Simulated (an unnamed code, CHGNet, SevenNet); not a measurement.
**L1₀ (CuAu-type) FePd: properties by level of theory**

```tsv
level (code)	lattice parameter a (Å)	c axis length (Å)
CHGNet-r²SCAN	2.714	3.728
SevenNet-0	2.690	3.811
BLYP (unnamed code)	2.761	(withheld)
PBEsol-D3(BJ) (unnamed code)	2.640	(withheld)
rVV10 (unnamed code)	(withheld)	(withheld)
```

Task: Some entries are withheld; supply them.

Result: 
- BLYP (unnamed code), c axis length (Å): 3.832
- PBEsol-D3(BJ) (unnamed code), c axis length (Å): 3.677
- rVV10 (unnamed code), lattice parameter a (Å): 2.725
- rVV10 (unnamed code), c axis length (Å): 3.793

The unnamed code's density-functional and Hartree–Fock values are scalar-relativistic unless marked +SOC, with PAW data made under PBE.

Spin-polarised runs: BLYP (parallel moments), PBEsol-D3(BJ) (parallel moments), rVV10 (parallel moments).
